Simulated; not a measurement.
```yaml
crystal:
  lattice:
    - [0.00000, 5.34262, 5.34262]
    - [5.34262, 0.00000, 5.34262]
    - [5.34262, 5.34262, 0.00000]
  atoms:
    - { symbol: Zn, position: [0.00205, 0.99932, 0.99932] }
    - { symbol: Zn, position: [0.01109, 0.96673, 0.51109] }
    - { symbol: Zn, position: [0.01109, 0.51109, 0.96673] }
    - { symbol: Zn, position: [0.01109, 0.51109, 0.51109] }
    - { symbol: Zn, position: [0.49932, 0.99932, 0.99932] }
    - { symbol: Zn, position: [0.49932, 0.99932, 0.50205] }
    - { symbol: Zn, position: [0.49932, 0.50205, 0.99932] }
    - { symbol: Zn, position: [0.46673, 0.51109, 0.51109] }
    - { symbol: S, position: [0.12355, 0.12645, 0.12645] }
    - { symbol: S, position: [0.12355, 0.12645, 0.62355] }
    - { symbol: S, position: [0.12355, 0.62355, 0.12645] }
    - { symbol: O, position: [0.12500, 0.62500, 0.62500] }
    - { symbol: S, position: [0.62500, 0.12500, 0.12500] }
    - { symbol: S, position: [0.62645, 0.12645, 0.62355] }
    - { symbol: S, position: [0.62645, 0.62355, 0.12645] }
    - { symbol: S, position: [0.62645, 0.62355, 0.62355] }
```

The mixing enthalpy is taken against the end members in the zinc blende type (which need not be the stable form of ZnO), relaxed in the same cell and mesh.

Values marked by level come from PBE (plane waves to 420 eV, PAW); HSE06 (plane waves to 420 eV, PAW). Geometries and values that name no level are of the first. Spin–orbit coupling is left out; PBE gaps are too small against experiment. Its k-point mesh 4×4×4, Fermi–Dirac width 0.01 eV. HSE06 ran on meshes of its own (3×3×3); its edges and gaps are taken over the mesh and over extra points off it, mostly where PBE has its edges.

Task: Give the composition and order of this alloy cell, and its volume, bond lengths, mixing enthalpy and gap.

Result: A 16-atom cell of Zn(S,O) started in the zinc blende structure, site fractions S 0.875, O 0.125, short-range order -0.14 among the nearest mixed sites of the first mixed sublattice (0 is random, a negative value favours unlike neighbours), space group F-43m at the end, an ordered arrangement that its symmetry holds.
The volume per atom comes out as 19.06 Å³ and the S–Zn bonds (within 1.22 times the sum of covalent radii) comes out as 2.347 Å on average, from 2.318 to 2.382 (28). The O–Zn bonds (within 1.22 times the sum of covalent radii) is 2.108 Å on average, from 2.108 to 2.108 (4), the mixing enthalpy per site of the mixed sublattice is 94 meV and the departure of the mean lattice parameter from Vegard's line is under 0.15 %, inside the noise of the relaxations. The PBE gap over the mesh and listed points off it is 0.92 eV and the HSE06 gap (3×3×3 mesh) is 2.08 eV.
